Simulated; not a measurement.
Crystal: Li3N (P6/mmm, 4 atoms a cell, 10.9 Å³ an atom); planes in its conventional cell.

Calculation: r2SCAN (plane waves, PAW).

The gap is the functional's own. No spin-orbit coupling. Mid-gap values are interpolated on the energy grid.

```json
[
 {"plane": "(100)", "area of the cell (Å²)": "13.9", "mid-gap κ (1/Å)": "0.19", "largest κ in the gap (1/Å)": "0.19"},
 {"plane": "(111)", "area of the cell (Å²)": "26.6", "mid-gap κ (1/Å)": "?", "largest κ in the gap (1/Å)": "?"},
 {"plane": "(001)", "area of the cell (Å²)": "11.3", "mid-gap κ (1/Å)": "?", "largest κ in the gap (1/Å)": "?"},
 {"plane": "(110)", "area of the cell (Å²)": "24.1", "mid-gap κ (1/Å)": "0.19", "largest κ in the gap (1/Å)": "0.19"}
]
```

Problem. The slowest decay depends on the direction. Supply the withheld values.

Solution. 
- (111), mid-gap κ (1/Å): 0.20
- (111), largest κ in the gap (1/Å): 0.20
- (001), mid-gap κ (1/Å): 0.23
- (001), largest κ in the gap (1/Å): 0.27
